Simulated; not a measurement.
The starting structures come from a database of crystals and need not be the phases stable at ambient conditions.

 Where the default PAW files enter, the runs use the earlier of the program's two default sets.

Given:

```yaml
crystal:
  lattice:
    - [3.76694, 0.00000, 0.00000]
    - [1.88347, 6.15358, 0.00000]
    - [0.00000, 1.92833, 6.32896]
  atoms:
    - { symbol: Ti, position: [0.80471, 0.39058, 0.71624] }
    - { symbol: Ti, position: [0.19529, 0.60942, 0.28376] }
    - { symbol: Ti, position: [0.09993, 0.80014, 0.71040] }
    - { symbol: Ti, position: [0.90007, 0.19986, 0.28960] }
    - { symbol: O, position: [0.05835, 0.88330, 0.36998] }
    - { symbol: O, position: [0.94165, 0.11670, 0.63002] }
    - { symbol: O, position: [0.63807, 0.72386, 0.70660] }
    - { symbol: O, position: [0.36193, 0.27614, 0.29340] }
    - { symbol: O, position: [0.13281, 0.73438, 0.00471] }
    - { symbol: O, position: [0.86719, 0.26562, 0.99529] }
    - { symbol: O, position: [0.73651, 0.52698, 0.34750] }
    - { symbol: O, position: [0.26349, 0.47302, 0.65250] }
```

Space group of this cell: C2/m. The cell is taken as given; by r2SCAN its mean pressure is -5.6 GPa.

Computed with r2SCAN (plane waves, PAW).

The current runs along the normal of the first two printed vectors; no spin-orbit coupling. Scaled by the factor s: both lengths across the current (ions clamped). Meshes 8×8×6 and 8×6 across the current in all rows.

| s | mean pressure (GPa) | band gap (eV) |
|---|---|---|
| 0.98 | 2.8 | 3.24 |
| 1.00 | -5.6 | 3.12 |
| 1.02 | -12.2 | ? |

Question: Take the slope of the band gap against ln s from the two given rows, extrapolate to s = 1.02, and say what the run there gives.

Answer: Slope = (3.24 − 3.12) / ln 0.98 = -5.94 eV. The line gives 3.12 + (-5.94) × ln 1.02 = 3.00 eV. The run gives 2.97 eV, close to the line: the gap keeps falling almost linearly with ln s. The small difference left is comparable to the rounding of the printed gaps, so its size should not be read from them.
